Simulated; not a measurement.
Base system: MgSe in the rock salt structure (space group Fm-3m, No. 225; a = 5.472 Å). Axes: x, y, z lie along the cube axes.

Calculations: r2SCAN (plane waves to 500 eV, PAW, scalar-relativistic without spin-orbit coupling).

The change: the cell is scaled by 1.0250 in all directions, atoms relaxed at fixed cell.

Predict the stress tensor and what it implies for the stiffness.

Stress of the strained cell less that of the base (GPa, compression positive):
```
  -4.22    0.00    0.00
   0.00   -4.22    0.00
   0.00    0.00   -4.22
```

Then B = −ΔP/(ΔV/V₀) with ΔV/V₀ = 0.0769 gives secant stiffness values (nonlinear terms included at this strain): B ≈ 55 GPa.

As a check, the harmonic strain energy −½ V₀ Δσ:ε is 20 meV/atom; the computed energy rise is 22 meV/atom.

Whether these cells are dynamically stable was not tested.

The program is a code for electronic structure.
